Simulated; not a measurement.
A calculation on AuIn₂ (Fm-3m, No. 225, 3 atoms in the cell; start mp-22154) returned lattice constant a 6.540 Å, cohesive energy 3.31 eV/atom.

Q: Which level of theory produced these numbers?
A. LDA
B. PBEsol
C. r²SCAN
D. PBE

A: B, PBEsol

The others give: r²SCAN 6.571 Å, 3.05 eV/atom; LDA 6.467 Å, 3.77 eV/atom; PBE 6.689 Å, 2.80 eV/atom.

Unless a cell is named, each level is at its own relaxed cell (LDA 22.54, PBE 24.94, PBEsol 23.31, r²SCAN 23.65 Å³/atom).

Caveats: the relaxation could not lower the start's symmetry, so the cell can be a saddle point above a distorted one (r²SCAN, LDA, PBE, PBEsol). The program's density-functional and Hartree–Fock values are scalar-relativistic unless marked +SOC, with PAW data made under PBE.

A start named mp-… is a Materials Project structure, which need not be a measured phase.
